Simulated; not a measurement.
## A computed series for BP: response to strain

Start from BP in the zinc blende structure (space group F-43m, No. 216; a = 4.491 Å).

Strains are applied to the cell and any free atomic positions relax.

The values are results of Kohn–Sham DFT with the LDA functional, run with PAW and 420 eV plane waves, spin-orbit coupling left out, not measurements.

Notes on the quantities. energy relative to the base: free energy F.

| change | smallest direct gap | electron mass | volume per atom | energy relative to the base |
|---|---|---|---|---|
| base | 3.43 eV | 1.3 mₑ along k, 0.22 mₑ across (off the special points) | 11.32 Å³ | 0 meV/atom |
| isotropic strain −3.00 % | ___ | 1.4 mₑ along k, 0.22 mₑ across (off the special points) | 10.33 Å³ | +55 meV/atom |
| isotropic strain −2.50 % | 3.57 eV | 1.4 mₑ along k, 0.22 mₑ across (off the special points) | 10.49 Å³ | +37 meV/atom |
| isotropic strain −2.00 % | 3.54 eV | 1.4 mₑ along k, 0.22 mₑ across (off the special points) | 10.65 Å³ | +24 meV/atom |
| isotropic strain −1.50 % | 3.51 eV | 1.5 mₑ along k, 0.23 mₑ across (off the special points) | 10.82 Å³ | +13 meV/atom |
| isotropic strain −0.50 % | 3.45 eV | 1.3 mₑ along k, 0.22 mₑ across (off the special points) | 11.15 Å³ | +1.4 meV/atom |
| isotropic strain +1.00 % | 3.38 eV | 1.2 mₑ along k, 0.23 mₑ across (off the special points) | 11.66 Å³ | +5.4 meV/atom |
| isotropic strain +2.00 % | 3.34 eV | 1.2 mₑ along k, 0.23 mₑ across (off the special points) | 12.01 Å³ | +21 meV/atom |
| isotropic strain +2.50 % | ___ | 1.2 mₑ along k, 0.23 mₑ across (off the special points) | 12.19 Å³ | +33 meV/atom |
| isotropic strain +3.00 % | 3.29 eV | 1.2 mₑ along k, 0.23 mₑ across (off the special points) | 12.37 Å³ | +46 meV/atom |

Problem. Fill in the withheld entries from the trend.

Solution. 
- isotropic strain −3.00 %, smallest direct gap: 3.60 eV
- isotropic strain +2.50 %, smallest direct gap: 3.31 eV

Masses are band curvatures over ±0.01 Å⁻¹ around the edge. Along k means along the line from Γ to the band edge. The edge is taken at the lowest point sampled on the band path, not at the exact minimum, so the bump in the masses at −1.50 % should not be read as an effect of strain. Whether these cells are dynamically stable was not tested.
